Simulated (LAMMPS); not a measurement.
Size effects in liquid Ni at 1900 K and zero pressure.

Computed with classical MD, pair style eam, the elements' _u3.eam files (universal-3 set of Foiles, Baskes and Daw), run in LAMMPS.

```tsv
atoms	volume	first peak of g(r)	D(Ni)	rough cost (core-seconds per simulated ps)
108	13.016 ± 0.008 Å³/atom	2.47 Å, height 2.9	(3.5 ± 0.2) × 10^-5 cm²/s	0.14
256	13.071 ± 0.003 Å³/atom	2.45 Å, height 2.7	(4.5 ± 0.3) × 10^-5 cm²/s	0.28
4000	13.083 ± 0.002 Å³/atom	2.44 Å, height 2.7	(5.11 ± 0.09) × 10^-5 cm²/s	5
16384	13.083 ± 0.002 Å³/atom	2.44 Å, height 2.7	(5.03 ± 0.07) × 10^-5 cm²/s	19
```

Periodic images slow diffusion in small cells, by a term that falls as 1/L. Costs are rough.

Errors of D are the spread over four groups of atoms in one short run; a floor of about 5 %, a picked value, is safer.

Errors shown are sampling errors alone.
